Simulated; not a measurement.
**Ce with two functionals, pressure −2 GPa**

Take Ce in the fcc (Cu type) structure (space group Fm-3m, No. 225; a = 4.7316 Å) as the base.

(Cell as relaxed with PBE.)

Levels (PAW, earlier PAW set): PBE (420 eV, scalar-relativistic without spin-orbit coupling); r2SCAN (500 eV, no spin-orbit coupling).

Each level relaxes its own structure.

```csv
base,PBE,r2SCAN
volume per atom,26.48 Å³,25.37 Å³
lattice parameter a,4.732 Å,4.664 Å
band gap,zero,zero
```

Perturbation: a negative pressure, −2 GPa.

```tsv
quantity	PBE	r2SCAN
volume per atom	28.08 Å³	[?]
band gap	zero	[?]
```

Q: Predict the r2SCAN column.

A: 
- volume per atom, r2SCAN: 26.72 Å³
- band gap, r2SCAN: zero

PBE's volume per atom lies 1.36 Å³ above r2SCAN's (5.1 %); the two agree on the band gap. Neither level is exact; r2SCAN is the comparison here, not a measurement.

The 4f electrons are in the valence with no U and their state was not checked, so volumes and moments can be off. Load acts through the strain it causes; cell and atoms are relaxed under it. Whether these cells are dynamically stable was not tested. Starting moments died away, wholly or in part, for the base; another magnetic solution may exist. All final runs are without spin polarisation.
